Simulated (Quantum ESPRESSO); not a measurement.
Output of a Quantum ESPRESSO run (abridged):

```
     G-vector sticks info
     --------------------
     sticks:   dense  smooth     PW     G-vecs:    dense   smooth      PW
     Sum        2437    1237    367                56495    20029    3343

     bravais-lattice index     =            4
     lattice parameter (alat)  =       9.4280  a.u.
     unit-cell volume          =     417.9770 (a.u.)^3
     number of atoms/cell      =            6
     number of atomic types    =            2
     number of electrons       =        54.00
     number of Kohn-Sham states=           32
     kinetic-energy cutoff     =      50.0000  Ry
     charge density cutoff     =     400.0000  Ry
     scf convergence threshold =      1.0E-09
     mixing beta               =       0.3000
     number of iterations used =            8  plain     mixing
     Exchange-correlation= SLA  PZ   NOGX NOGC
                           (   1   1   0   0   0   0   0)

     crystal axes: (cart. coord. in units of alat)
               a(1) = (   1.000000   0.000000   0.000000 )
               a(2) = (  -0.500000   0.866025   0.000000 )
               a(3) = (   0.000000   0.000000   0.575919 )

     reciprocal axes: (cart. coord. in units 2 pi/alat)
               b(1) = (  1.000000  0.577350 -0.000000 )
               b(2) = (  0.000000  1.154701  0.000000 )
               b(3) = (  0.000000 -0.000000  1.736356 )

     ./ti_lda_v1.4.uspp.F.UPF
     Pseudo is Ultrasoft + core correction, Zval = 12.0
     Using radial grid of  851 points,  6 beta functions with:
     Q(r) pseudized with  6 coefficients,  rinner =    1.000   1.000   1.000
                                                       1.000   1.000

     ./o_lda_v1.2.uspp.F.UPF
     Pseudo is Ultrasoft + core correction, Zval =  6.0
     Using radial grid of  737 points,  5 beta functions with:
     Q(r) pseudized with  8 coefficients,  rinner =    0.900   0.900   0.900
                                                       0.900   0.900
   [... lines left out ...]

   Crystallographic axes

     site n.     atom                  positions (cryst. coord.)
         1        Ti     tau(   1) = (  0.6666667  0.3333333  0.5000000  )
         2        Ti     tau(   2) = (  0.3333333  0.6666667  0.5000000  )
         3        Ti     tau(   3) = (  0.0000000  0.0000000  0.0000000  )
         4        O      tau(   4) = (  0.6055600  0.6055600  0.0000000  )
         5        O      tau(   5) = (  0.0000000  0.3944400  0.0000000  )
         6        O      tau(   6) = (  0.3944400  0.0000000  0.0000000  )

     number of k points=    25  Gaussian smearing, width (Ry)=  0.0100
                       cart. coord. in units 2pi/alat
        k(    1) = (   0.0000000   0.0000000   0.0000000), wk =   0.0100000
        k(    2) = (   0.0000000   0.0000000   0.2170445), wk =   0.0200000
        k(    3) = (   0.0000000   0.0000000   0.4340891), wk =   0.0200000
   [... 22 lines left out ...]

     Dense  grid:    56495 G-vectors     FFT dimensions: (  64,  64,  36)

     Smooth grid:    20029 G-vectors     FFT dimensions: (  45,  45,  25)

     Initial potential from superposition of free atoms

     starting charge      50.9999, renormalised to      54.0000

     negative rho (up, down):  2.533E-03 0.000E+00
     Self-consistent Calculation

     iteration #  1     ecut=    50.00 Ry     beta= 0.30
     Davidson diagonalization with overlap

---- Real-time Memory Report at c_bands before calling an iterative solver
           225 MiB given to the printing process from OS
            71 MiB allocation reported by mallinfo(arena+hblkhd)
------------------
     ethr =  1.00E-02,  avg # of iterations =  3.2

     negative rho (up, down):  2.579E-03 0.000E+00

     total energy              =    -455.21814629 Ry
     estimated scf accuracy    <       0.88178496 Ry

     iteration #  2     ecut=    50.00 Ry     beta= 0.30
     Davidson diagonalization with overlap

---- Real-time Memory Report at c_bands before calling an iterative solver
           266 MiB given to the printing process from OS
            88 MiB allocation reported by mallinfo(arena+hblkhd)
------------------
     ethr =  1.63E-03,  avg # of iterations =  5.3

     negative rho (up, down):  2.356E-03 0.000E+00

     total energy              =    -455.28143447 Ry
   [... lines left out ...]
     estimated scf accuracy    <       0.10623474 Ry

   [... 8 blocks of this kind left out ...]

     iteration # 12     ecut=    50.00 Ry     beta= 0.30
     Davidson diagonalization with overlap

---- Real-time Memory Report at c_bands before calling an iterative solver
           273 MiB given to the printing process from OS
            93 MiB allocation reported by mallinfo(arena+hblkhd)
------------------
     ethr =  8.52E-10,  avg # of iterations =  4.2

     negative rho (up, down):  1.589E-03 0.000E+00

     total energy              =    -455.36987371 Ry
     estimated scf accuracy    <       0.00000006 Ry

     iteration # 13     ecut=    50.00 Ry     beta= 0.30
     Davidson diagonalization with overlap

---- Real-time Memory Report at c_bands before calling an iterative solver
           273 MiB given to the printing process from OS
            93 MiB allocation reported by mallinfo(arena+hblkhd)
------------------
     ethr =  1.03E-10,  avg # of iterations =  4.1

     negative rho (up, down):  1.588E-03 0.000E+00
     End of self-consistent calculation

          k = 0.0000 0.0000 0.0000 (  2497 PWs)   bands (ev):

   -42.0175 -41.9335 -41.4646 -18.7959 -18.7959 -18.4965 -18.4965 -18.4831
   -18.3889 -18.1830 -18.1830 -17.6086  -6.0760  -4.4760  -4.4760   6.3604
     8.0597   8.0597   8.9772   8.9772   9.1268   9.8127   9.8127  10.1483
    12.2922  14.8439  14.8439  14.8475  15.9349  15.9349  16.4495  16.4500

     occupation numbers
     1.0000   1.0000   1.0000   1.0000   1.0000   1.0000   1.0000   1.0000
     1.0000   1.0000   1.0000   1.0000   1.0000   1.0000   1.0000   1.0000
     1.0000   1.0000   1.0000   1.0000   1.0000   1.0000   1.0000   1.0000
     1.0000   1.0000   1.0000   1.0000   0.0059   0.0059   0.0000   0.0000

          k = 0.0000 0.0000 0.2170 (  2496 PWs)   bands (ev):

   -42.0084 -41.9254 -41.4580 -18.7746 -18.7746 -18.5787 -18.4793 -18.4793
   -18.4622 -18.1851 -18.1851 -17.6684  -5.9139  -4.5096  -4.5096   6.6276
     7.9353   7.9353   8.8647   8.8647   9.1650   9.4545   9.7554   9.7554
    13.0448  14.6396  14.6396  15.2078  16.2477  16.2477  16.5678  16.5679

     occupation numbers
     1.0000   1.0000   1.0000   1.0000   1.0000   1.0000   1.0000   1.0000
     1.0000   1.0000   1.0000   1.0000   1.0000   1.0000   1.0000   1.0000
     1.0000   1.0000   1.0000   1.0000   1.0000   1.0000   1.0000   1.0000
     1.0000   1.0000   1.0000   1.0000   0.0000   0.0000   0.0000   0.0000

   [... 23 blocks of this kind left out ...]

     the Fermi energy is    15.6930 ev

!    total energy              =    -455.36987372 Ry
     estimated scf accuracy    <          6.6E-10 Ry
     smearing contrib. (-TS)   =      -0.00062832 Ry
     internal energy E=F+TS    =    -455.36924540 Ry

     The total energy is F=E-TS. E is the sum of the following terms:
     one-electron contribution =    -115.16882951 Ry
     hartree contribution      =      87.04233179 Ry
     xc contribution           =     -75.59889312 Ry
     ewald contribution        =    -351.64385456 Ry

     convergence has been achieved in  13 iterations

     negative rho (up, down):  1.588E-03 0.000E+00

     Forces acting on atoms (cartesian axes, Ry/au):

     atom    1 type  1   force =     0.00000000    0.00000000    0.00000000
     atom    2 type  1   force =     0.00000000    0.00000000    0.00000000
     atom    3 type  1   force =    -0.00000000    0.00000000    0.00000000
     atom    4 type  2   force =     0.00130281    0.00225653   -0.00000000
     atom    5 type  2   force =     0.00130281   -0.00225653    0.00000000
     atom    6 type  2   force =    -0.00260561   -0.00000000    0.00000000

     Total force =     0.004513     Total SCF correction =     0.000013

     negative rho (up, down):  1.588E-03 0.000E+00
          total   stress  (Ry/bohr**3)                   (kbar)     P=     -118.96
  -0.00075935   0.00000000   0.00000000         -111.70        0.00        0.00
   0.00000000  -0.00075935   0.00000000            0.00     -111.70        0.00
   0.00000000   0.00000000  -0.00090727            0.00        0.00     -133.46

   JOB DONE.
```

Task: What input produced this log?

Result: Other spellings and defaults could give the same log, and not every line can be read from it. The input that was run (DFT, LDA (PZ), plane waves, GBRV 1.5 ultrasoft (LDA) pseudopotentials):

```fortran
&control
   calculation = 'scf'
   prefix = 'pwscf'
   outdir = './work'
   pseudo_dir = './'
   verbosity = 'high'
   tprnfor = .true.
   tstress = .true.
/
&system
   ibrav = 4
   celldm(1) = 9.428014058
   celldm(3) = 0.57591863329
   nat = 6
   ntyp = 2
   ecutwfc = 50
   ecutrho = 400
   occupations = 'smearing'
   smearing = 'gaussian'
   degauss = 0.0099958
/
&electrons
   conv_thr = 1.0d-9
   mixing_beta = 0.3
/
ATOMIC_SPECIES
Ti    47.8670  ti_lda_v1.4.uspp.F.UPF
O     15.9990  o_lda_v1.2.uspp.F.UPF
ATOMIC_POSITIONS angstrom
Ti    2.494545092    1.440226280    1.436655000
Ti    0.000000000    2.880452561    1.436655000
Ti    0.000000000    0.000000000    0.000000000
O     1.510596726    2.616430279    0.000000000
O    -0.983948366    1.704248562    0.000000000
O     1.967896732    0.000000000    0.000000000
K_POINTS automatic
5 5 8  0 0 0
```

The starting cell comes from a database of computed structures (which also holds hypothetical and non-ambient phases and stackings), without a prior relaxation at this level. Spin polarisation is off, so a magnetic state, if there is one, cannot be reached. With a pressure of about -12 GPa the cell is away from its equilibrium volume at this level.
